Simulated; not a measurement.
## The (110) surface of silicon, Ge on all atoms bonded under the surface atoms, no caps (bottom of the slab: built like the top, H on every dangling bond, free)

Computed with PBE (plane waves to 420 eV, PAW).

Set-up: 18 atoms, 14.7 Å thick at the start with caps and adatoms; mesh 7x5x1; 0.025 eV smearing; dipole correction on; 4 atoms held, the rest relaxed; start symmetry kept, larger cells not searched; no spin (no spin-polarised run to compare, though such a face may carry moments), no spin-orbit, no U. The slab shows no gap on its mesh. In PBE it lies 0.45 eV a 1x1 cell over the lowest computed structure of the same composition (Ge on all surface atoms, no caps).

The work function of the top face is 4.90 eV and the energy released by relaxation comes out as 0.17 eV. The cost comes out as very roughly 4 core-minutes.
